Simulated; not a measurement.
Data:

```yaml
crystal:
  lattice:
    - [0.13336, 3.35244, 3.35244]
    - [3.35244, 0.13336, 3.35244]
    - [3.35244, 3.35244, 0.13336]
  atoms:
    - { symbol: Te, position: [0.00000, 0.00000, 0.00000] }
    - { symbol: Pb, position: [0.50000, 0.50000, 0.50000] }
```

Method: r2SCAN with spin-orbit coupling, rigid bands (plane waves, PAW). Condition of this run: uniaxial stress along [111] of -2 GPa (compression positive) (the target of the relaxation). How the cell was made: cell and atoms relaxed with r2SCAN, then loaded as said.

Is this a good metal at this level?

No. No gap is resolved, and few carriers conduct, as in a semimetal or a zero-gap semiconductor. N(E_F) = 0.0159 states/eV a cell at 300 K and the Drude plasma energy along each Cartesian axis is 0.44 eV, far under that of a simple or noble metal.
